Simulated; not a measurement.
Surface energy of the (21-31) surface of hcp Zr in its 1x1 cell, outermost plane spacing 0.17 Å in the ideal cut, worked from total energies, which count from the potentials' own zero.

Computed with PBEsol, at the PBE geometry (plane waves to 420 eV, PAW).

Set-up: 22 atoms, 10.5 Å thick at the start; mesh 7x5x1; 0.1 eV smearing; dipole correction on; single point; on the structure that PBE left under its start's symmetry; no spin, no spin-orbit, no U.

```json
[
 {"quantity": "slab, Zr22", "value": "-90819.2364 eV"},
 {"quantity": "bulk cell, Zr2, on the slab's in-plane mesh", "value": "-8257.2478 eV"},
 {"quantity": "area of one face", "value": "45.133 Å²"}
]
```

Task: What surface energy follows, as the mean over the slab's two faces?

Result: the slab holds N = 11 bulk cells, so E(slab) − N·E(bulk) = 10.490 eV. Divided by 2A = 90.27 Å² this is 116.2 meV/Å², and with 1 eV/Å² = 16.02 J/m², γ = 1.86 J/m².
